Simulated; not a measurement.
The parent structure is TaC in the rock salt structure (space group Fm-3m, No. 225; relaxed with 0.1 eV smearing).

```xyz
2
Lattice="0.0000 2.2312 2.2312 2.2312 0.0000 2.2312 2.2312 2.2312 0.0000" Properties=species:S:1:pos:R:3 pbc="T T T"
C      0.0000     0.0000     0.0000
Ta     2.2312     2.2312     2.2312
```

Cartesian axes are those of the cell as printed.

Calculations: r2SCAN/PAW, without spin-orbit coupling.

One change was made to it. Results:

The space group goes from Fm-3m (No. 225) to I4/mmm (No. 139); the energy grows by 1.3 meV/atom.

Task: Which of these changes matches the shifts?
A. isotropic strain +5.07 %
B. 5 GPa uniaxial tension along z
C. isotropic strain +1.74 %
D. uniaxial strain ε_zz = −4.29 %

Result: B, 5 GPa uniaxial tension along z. The cell strains by only (−0.11, −0.11, +0.73) % along (xx, yy, zz). For comparison, the energy relative to the base in the other runs: isotropic strain +5.07 % gives +0.232 eV/atom; isotropic strain +1.74 % gives +30 meV/atom; uniaxial strain ε_zz = −4.29 % gives +56 meV/atom.

Only the symmetry that the load breaks is released, and stability is untested.
